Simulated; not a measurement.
Data:

```yaml
crystal:
  lattice:
    - [3.89369, 0.00000, 0.00000]
    - [0.00000, 3.89369, 0.00000]
    - [0.00000, 0.00000, 3.68202]
  atoms:
    - { symbol: Mn, position: [0.00000, 0.00000, 0.00000] }
    - { symbol: Mn, position: [0.50000, 0.50000, 0.00000] }
    - { symbol: Pt, position: [0.00000, 0.50000, 0.50000] }
    - { symbol: Pt, position: [0.50000, 0.00000, 0.50000] }
```

Spin-polarised, with starting moments of sign Mn+ Mn− Pt0 Pt0.

Method: Kohn–Sham DFT with the PBEsol functional, run with PAW and 420 eV plane waves, no spin-orbit coupling. Γ-centred 12×12×13 mesh, Fermi–Dirac width 0.05 eV.

Problem. Predict the largest site moment and space group.

Solution. The largest site moment is 3.53 μB and the space group (of the atoms, moments ignored) is P4/mmm (No. 123).

The magnetic state is the one reached from the starting moments; the real material's order can differ, and small cells can't hold many antiferromagnetic ones. No phonon test of stability was made. The cell was made from MnPt (space group P4/mmm, No. 123; run with ferromagnetic order, though real MnPt is an antiferromagnet) by this change: ↑↓ start, q = (1/2, 1/2, 0), 4 atoms.
